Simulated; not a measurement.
Functionals compared on H2O on the (111) surface of silicon (2x1 π-bonded chains, buckling started the other way; a constructed slab, bottom: 2 H on 2 bottom sites), one in a cell of 52 Å², started at the site 'bridge Si-Si (span 5.9 Å)', in the program (plane waves, PAW). The structure was relaxed with PBE; the other rows are single points on it, each with its references at the same level. Cutoff 420 eV (500 eV for r2SCAN). HSE06 used the coarser mesh 2x3x1.

Slab: 39 atoms, 12.2 Å thick at the start with caps and adatoms under the adsorbate (thin: gaps and levels are the slab's own); k 3x3x1, smearing 0.01 eV, dipole-corrected; 20 atoms held, the rest relaxed; no symmetry held; no spin, no spin-orbit, no U, no dispersion correction. At the end no host atom lies within bonding distance. In PBE it is, or lies within 0.03 eV of, the lowest of the starts that converged. These notes are the PBE run's. Adsorption energies are against H2O(g). A negative adsorption energy means that the adsorbate is more stable on the surface than in its reference.

```
functional  adsorption energy (eV)  rough cost of the single point
----------  ----------------------  ------------------------------
PBE                          -0.13                               –
RPBE                           ___        roughly 110 core-seconds
r2SCAN                       -0.18   around 4 core-minutes (rough)
HSE06                        -0.12    very roughly 40 core-minutes
```

Question: Some entries are withheld; supply them.

Answer: 
- RPBE, adsorption energy (eV): -0.02

The program is a first-principles code.
